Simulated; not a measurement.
Nb2C (P-3m1, No. 164, 3 atoms in the cell; start mp-2318)

All values below come from LDA (plane waves, PAW).

Settings: plane-wave cutoff 500 eV, 18×18×8 k mesh (along the axes of the cell as run), Fermi–Dirac smearing 0.05 eV, no spin polarisation, scalar-relativistic PAW data made under PBE.

Cell (relaxed at this level):

```cif
data_CNb2
_chemical_formula_sum 'Nb2 C1'
_space_group_name_H-M_alt 'P-3m1'
_space_group_IT_number 164
_space_group_name_Hall '-P 3 2"'
_cell_length_a 3.09366
_cell_length_b 3.09366
_cell_length_c 4.91601
_cell_angle_alpha 90.000
_cell_angle_beta 90.000
_cell_angle_gamma 120.000
loop_
_atom_site_label
_atom_site_type_symbol
_atom_site_symmetry_multiplicity
_atom_site_Wyckoff_symbol
_atom_site_fract_x
_atom_site_fract_y
_atom_site_fract_z
_atom_site_occupancy
Nb1 Nb 2 d 0.33333 0.66667 0.25031 1
C1 C 1 a 0.00000 0.00000 0.00000 1
```

```yaml
band_gap: zero (no gap)
```

Note: the relaxation could not lower the start's symmetry, so the cell can be a saddle point above a distorted one.

Spin–orbit coupling is not included.

Static lattice: no zero-point or thermal effects.

A start named mp-… is a Materials Project structure, which need not be a measured phase.
